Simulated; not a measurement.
Gap of rock salt AlN, (001) cell (AlN held in this type, which need not be the stable form), on one geometry relaxed at PBE.

Values marked by level come from PBE (plane waves to 420 eV, PAW); r2SCAN (plane waves to 500 eV, PAW); HSE06 (plane waves to 420 eV, PAW). Geometries and values that name no level are of the first. Scalar-relativistic, without spin–orbit coupling; PBE gaps are too small against experiment. Its k-point mesh 11×11×8, Fermi–Dirac width 0.01 eV. HSE06 ran on meshes of its own (7×7×5); its edges and gaps are taken over the mesh and over extra points off it, mostly where PBE has its edges.

| level | gap (eV) |
|---|---|
| PBE | 4.44 |
| r2SCAN | ? |
| HSE06 | 5.80 |

Problem. Some entries are withheld; supply them.

Solution. 
- r2SCAN, gap (eV): 5.28
